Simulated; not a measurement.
The parent structure is Be2C (space group Fm-3m, No. 225; a = 4.311 Å). Axes: x, y, z lie along the cube axes.

Level of theory: Kohn–Sham DFT with the PBEsol functional, run with PAW and 420 eV plane waves, no spin-orbit coupling.

Before the change:

Electron mass: 0.70 mₑ along k, 0.23 mₑ across (at X)

It is then changed as follows: compressive biaxial strain of 2.50 % in the plane normal to [001], as in epitaxy on a mismatched substrate; the out-of-plane cell vector and the atoms relax.

**Question.** Predict the new ratio −ε⊥/ε∥.

**Answer.** The ratio −ε⊥/ε∥ amounts to 0.08.

**Question.** Estimate the effect on the in-plane stress.

**Answer.** The mean in-plane stress (compression positive) is +16.5 GPa.

**Question.** Estimate the effect on the energy relative to the base.

**Answer.** The energy increases by 16 meV/atom.

**Question.** What does the calculation give for the electron mass after the change?

**Answer.** The electron mass becomes 0.69 mₑ along k, 0.23 mₑ across (at X) (base: 0.70 mₑ along k, 0.23 mₑ across (at X)).

The levels and masses belong to the bands next to the band gap. Masses are band curvatures over ±0.01 Å⁻¹ around the edge. Along k means along the line from Γ to the band edge. No phonon test of stability was made.
